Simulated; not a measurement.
Take RuP2 (space group Pnnm, No. 58; a = 5.103 Å, b = 5.869 Å, c = 2.862 Å) as the base.

The change: a hydrostatic pressure of 0.7 GPa.

Levels (PAW): PBEsol (420 eV, no SOC); PBEsol+SOC (420 eV, noncollinear with spin-orbit coupling).

The geometry is relaxed with PBEsol.

| Quantity | Result |
|---|---|
| PBEsol smallest direct gap | 1.06 eV |
| PBEsol lowest conduction level above the VBM at special points | Z 1.19 eV; T 1.37 eV; R 1.58 eV; Γ 1.63 eV |
| PBEsol electron mass | 0.39 mₑ along a, 1.5 mₑ along b, 0.68 mₑ along c (off the special points) |

### Question
What does PBEsol+SOC give at this geometry for the smallest direct gap, hole mass, lowest conduction level above the VBM at special points and electron mass?

### Answer
The smallest direct gap is still 1.06 eV; the hole mass comes out as 0.30 mₑ along a, 0.16 mₑ along b, 0.46 mₑ along c (at T); the lowest conduction level above the VBM at special points changes from Z 1.19 eV; T 1.37 eV; R 1.58 eV; Γ 1.63 eV to Z 1.17 eV; T 1.34 eV; R 1.57 eV; Γ 1.61 eV; the electron mass changes from 0.39 mₑ along a, 1.5 mₑ along b, 0.68 mₑ along c (off the special points) to 0.39 mₑ along a, 1.6 mₑ along b, 0.69 mₑ along c (off the special points).

Single points use the geometry relaxed with PBEsol. The spin-orbit shifts are approximate. Load acts through the strain it causes; cell and atoms are relaxed under it. Masses are band curvatures over ±0.01 Å⁻¹ around the edge. No phonon test of stability was made.
